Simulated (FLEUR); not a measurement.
Equation of state of AlB2-type MgB2 (space group 191): energy against volume (FLEUR, LDA)

```xyz
3
Lattice="2.9698 0.0000 0.0000 -1.4849 2.5719 0.0000 0.0000 0.0000 3.3831" Properties=species:S:1:pos:R:3 pbc="T T T"
Mg     0.0000     0.0000     0.0000
B      1.4849     0.8573     1.6915
B      0.0000     1.7146     1.6915
```

Method: LDA (Vosko-Wilk-Nusair), all-electron FLAPW (FLEUR), scalar-relativistic valence in FLEUR. Settings: Kmax = 4.56 1/bohr; GmaxXC = 13.7 1/bohr; xcFunctional = vwn; jspins = 1; l_soc = F; mode = hist; fermiSmearingEnergy = 0.00183747 Htr; mesh (inpgen div1-3) = 22 22 17; inpgen gamma flag = true; Gmax = 13.7 1/bohr; numbands = 0; maxIterBroyd = 15; imix = Anderson; alpha = 0.05; precondParam = 0; minDistance = 1e-05 me/bohr^3. The cell above is the first row's. The rows scale it uniformly. In all rows fractional positions and the k mesh are held. E is the free energy at the stated smearing, counted from the lowest row.

```
V (Å^3/atom)  E (meV/atom)
------------  ------------
8.614                    ?
8.801                 9.10
8.988                 2.37
9.175                 0.00
9.363                 1.58
9.550                 6.77
9.737                15.25
9.924                26.71
10.112               40.90
```

The 8 complete rows are fitted with the third-order Birch-Murnaghan form, a cubic in V^(-2/3), E against V. With u = V^(-2/3) - 0.224, the rows have u = 0.010591, 0.007326, 0.004172, 0.001108, -0.001841, -0.004694, -0.007458, -0.010150. Least squares gives E = 3.118 - 1610.77·u + 206825·u² - 129652·u³. Residuals (row less fit): -0.004, 0.003, 0.012, -0.007, -0.015, 0.001, 0.021, -0.011; standard error 0.016 (degrees of freedom: 4). Its minimum lies at u = 0.003908, so V0 = (0.227908)^(-3/2) = 9.191. There d²E/du² = 410600 and d³E/du³ = -777900, so B0 = (4/9) × 9.191^(-7/3) × 410600 × 0.160218 = 165 GPa (the last factor turns the table's units into GPa), and B0' = 4 + (2/3) × 0.227908 × (-777900)/410600 = 3.7.

Q: Estimate the missing E (V = 8.614); what did the run itself give?

A: u = 0.013974, so E = 3.118 - 1610.77 × 0.013974 + 206825 × 0.013974² - 129652 × 0.013974³ = 20.643 meV/atom. The calculation gives 20.63 meV/atom, 0.013 meV/atom below the prediction (under 0.05 % of the range of E in the table). The row lies outside the fitted rows, so this is an extrapolation. From the scatter of the fitted rows alone, a prediction at this place has a standard error of 0.047 meV/atom, so the miss is 0.3 times that.

Carrying the step between the two nearest rows on in a straight line would have given 15.83, off by 4.80; series whose last step already gives the withheld value aren't shown. The scan was laid around a cell of about the measured size, scaled by a guess for this functional; axis ratios and inner coordinates come from that cell. The runs keep the symmetry of the cell, so they don't test it for distortions. Values depend on the basis (sphere radii, cutoffs, local orbitals), which need not be converged. The shape of the cell and the inner coordinates aren't relaxed, so V0 and B0 belong to this uniform scaling; a relaxed crystal lies no higher in energy and is usually softer. Cutoffs and mesh are single choices, not tested for convergence of this quantity. Series with a scatter that would blur these digits, or in which a gap closes, are not shown. Nor are scans whose minimum lies at an end fitted in this form.
